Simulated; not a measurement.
In a bare Ag wire along [100], 13 atoms a period, spin-degenerate bands cross the Fermi level 10 times between Γ and the zone edge.

Level of theory: PBE (plane waves to 420 eV, PAW). Mesh 1×1×16. No spin polarisation. Isolated but for its images, in a cell 19.5 Å wide. An idealised model, cut from the fcc lattice along [100] but no longer fcc: it has shortened along its axis to a body-centred tetragonal stacking with a period of 2.94 Å, and the bands are those of this collapsed form. Symmetry and one short period hold its shape; lower forms weren't sought. Values not marked SOC lack spin–orbit coupling.

Q: What are the conductance and the two-terminal resistance of a perfect, endless piece?

A: Each crossing on the half of the zone with k > 0 has a partner at −k, so it gives one mode in each direction. Counting spin there are 20 modes, each carrying e²/h = 38.74 μS. G = 20 × 38.74 = 774.8 μS and R = 1/G = 1.29 kΩ, whatever the length. Scattering by phonons, roughness and contacts can only raise R.
